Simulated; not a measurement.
Ru on the (0001) surface of 4H silicon carbide (H on every top atom; a constructed slab, bottom: 1 H on 1 bottom sites), one in a cell of 33 Å², energies for each. Energies are against an atom of hcp Ru, without zero-point or thermal terms; each row is named by its start.

These are PBE (plane waves to 420 eV, PAW) values and carry that method's errors.

Slab: 41 atoms, 10.8 Å thick at the start with caps and adatoms under the adsorbate (thin: gaps and levels are the slab's own); k 4x4x1, smearing 0.01 eV, dipole-corrected; 20 atoms held, the rest relaxed; each run with such symmetry as its start has; spin-polarised, no spin-orbit, no U, no dispersion correction.

A negative adsorption energy means that the adsorbate is more stable on the surface than in its reference. Heights count from the host atoms within 0.3 Å of the top one.

| starting site | E_ads (eV) | height (Å) | nearest host atom (Å) | bonded to | change of the vacuum step (eV) | lateral drift (Å) | moment (μB) |
|---|---|---|---|---|---|---|---|
| top H | 6.51 | 1.94 | H 1.92 | H | 0.63 | 0.0 | 4.0 |
| hollow H-H-H over C at depth 2.1 Å | 4.08 | 0.33 | H 1.76 | 3 H + 3 Si | -0.57 | 0.0 | 2.0 |
| hollow H-H-H over C at depth 7.2 Å | 3.91 | 0.31 | H 1.77 | 3 H + 3 Si | -0.71 | 0.0 | 2.0 |
| bridge H-H (span 3.1 Å) | 3.91 | 0.31 | H 1.77 | 3 H + 3 Si | -0.70 | 0.9 | 2.0 |
